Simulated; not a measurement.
Start from PbSe in the rock salt structure (space group Fm-3m, No. 225).

```
CELL_PARAMETERS angstrom
      0.00000     3.10883     3.10883
      3.10883     0.00000     3.10883
      3.10883     3.10883     0.00000
ATOMIC_POSITIONS crystal
  Se 0.00000 0.00000 0.00000
  Pb 0.50000 0.50000 0.50000
```

Cartesian axes are those of the cell as printed.

Computed with DFT with PBE, PAW potentials and a 420 eV plane-wave cutoff, no SOC, earlier PAW set.

Modification: uniaxial strain ε_xx = +1.42 %, all other strain components held at zero; the atoms relax in the strained cell.

### Question
Predict the stress tensor and what it implies for the stiffness.

### Answer
Stress of the strained cell less that of the base (GPa, compression positive):
```
  -1.49    0.00    0.00
   0.00   -0.17    0.00
   0.00    0.00   -0.17
```

Then −Δσ_ii/ε with ε = 0.0142 gives secant stiffness values (nonlinear terms included at this strain): C11 ≈ 105 GPa.

No phonon test of stability was made.
